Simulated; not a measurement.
Consider RbBr in the rock salt structure (space group Fm-3m, No. 225).

```yaml
crystal:
  lattice:
    - [0.00000, 3.42164, 3.42164]
    - [3.42164, 0.00000, 3.42164]
    - [3.42164, 3.42164, 0.00000]
  atoms:
    - { symbol: Rb, position: [0.00000, 0.00000, 0.00000] }
    - { symbol: Br, position: [0.50000, 0.50000, 0.50000] }
```

Cartesian axes are those of the cell as printed.

Calculations: plane-wave PAW DFT at the PBEsol level (unnamed code 420 eV), without spin-orbit coupling.

Strains are applied to the cell and any free atomic positions relax.

One change was made to it. Results:

```csv
quantity,base,after
"valley order (the lowest conduction-band minima on the path, energy above the VBM, named in the base's zone)",Γ 4.22 eV; X along ⟨100⟩ 5.50 eV,Γ 4.19 eV; X along [100] 5.51 eV; X along [001] 5.52 eV
"pressure (mean of the normal stresses, compression positive)",0.1 kbar,-1.8 kbar
energy relative to the base (free energy F),0 meV/atom,+0.8 meV/atom
"valence-band top at Γ (three highest levels, from the VBM)","0.00, 0.00, 0.00 eV","0.00, 0.00, -0.02 eV"
```

Question: Which of these changes matches the shifts?
(A) uniaxial strain ε_zz = +1.50 %
(B) uniaxial strain ε_zz = −0.50 %
(C) uniaxial strain ε_zz = +3.00 %
(D) uniaxial strain ε_zz = −3.00 %

Answer: A, uniaxial strain ε_zz = +1.50 %. For comparison, the valley order in the other runs: uniaxial strain ε_zz = +3.00 % gives Γ 4.15 eV; X along [100] 5.51 eV; X along [001] 5.54 eV; uniaxial strain ε_zz = −0.50 % gives Γ 4.23 eV; X along [001] 5.48 eV; X along [100] 5.49 eV; uniaxial strain ε_zz = −3.00 % gives Γ 4.26 eV; X along [001] 5.40 eV; X along [100] 5.44 eV.

The levels and masses belong to the bands next to the band gap. No phonon test of stability was made.
